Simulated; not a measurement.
The slab is Si(100) 2x1 dimer surface, one row of 4 dimers, 5 layers, bottom layer H-capped and fixed, every top atom capped by H; cell 7.7 x 15.3 Å; two neighbouring H replaced by OH; about 5 Å thick over the host's atoms, 24 atoms held; the lower dihydride is canted and the layers over it are shifted sideways by a few tenths of an Å, alike in all states. Calculation: PBE-D3(BJ) (plane waves to 420 eV, PAW). k mesh 2 x 1 x 1. The slab states were run without spin polarisation. No spin-orbit coupling. Results hold for this slab, coverage and mesh. Energies are static: no zero-point or thermal part. Each state was relaxed from one prepared geometry.

End state of this step: the surface fragment of SnMe4 exchanges a second ligand with a neighbouring O-H group. Atoms near the product:

```
atom     x (Å)   y (Å)   z (Å)
------  ------  ------  ------
Si(32)   1.610   8.307   7.685
Si(34)   4.139   8.304   7.684
H(60)    1.150  12.129   9.001
H(61)    4.605  12.128   9.003
O(62)    4.958   8.250   9.117
O(64)    0.786   8.265   9.113
H(65)    3.239   8.528  11.045
Sn(a0)  -0.958   8.376  10.111
C(a5)   -0.985  10.370  10.884
H(a6)   -1.972  10.572  11.311
H(a7)   -0.202  10.483  11.640
H(a8)   -0.792  11.053  10.050
C(a9)   -0.952   6.539  11.203
H(a10)  -0.020   6.453  11.770
H(a11)  -1.816   6.502  11.873
H(a12)  -1.016   5.727  10.470
C(a13)   2.824   9.161  11.836
H(a14)   3.585   9.377  12.595
H(a15)   2.476  10.099  11.388
H(a16)   1.982   8.647  12.314
```

Question: What energy does it take to move CH4 into the gas, one a cell, with the surface relaxed behind it, and what are its closest contacts before it leaves?

Answer: 0.19 eV. Its closest contacts to the rest of the cell: H(65)...O(62) 2.60 Å, H(a15)...H(a7) 2.72 Å, H(a14)...H(a6) 2.74 Å.

Here SnMe4 is tetramethyltin.
